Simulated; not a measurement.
For SrO2 (I4/mmm, No. 139; cell taken from a computed entry), PBE-D3(BJ) (PAW) gives:

```
Property                    Value
-------------------  ------------
lattice parameter a       3.540 Å
c axis length             6.706 Å
cohesive energy      4.68 eV/atom
```

### Question
What does r²SCAN+rVV10 (plane waves, PAW) give for the same quantities?

### Answer

- lattice constant a: 3.524 Å (shrinks by 0.5 %)
- lattice parameter c: 6.623 Å (drops by 1.2 %)
- cohesive energy: 4.72 eV/atom (rises by 0.04 eV/atom)

Changes are worked out from the printed values.

Unless a cell is named, each level is at its own relaxed cell (PBE-D3(BJ) 14.00, r²SCAN+rVV10 13.71 Å³/atom).

Caveats: the relaxation could not lower the start's symmetry, so the cell can be a saddle point above a distorted one (PBE-D3(BJ), r²SCAN+rVV10). The program's density-functional and Hartree–Fock values are scalar-relativistic unless marked +SOC, with PAW data made under PBE.
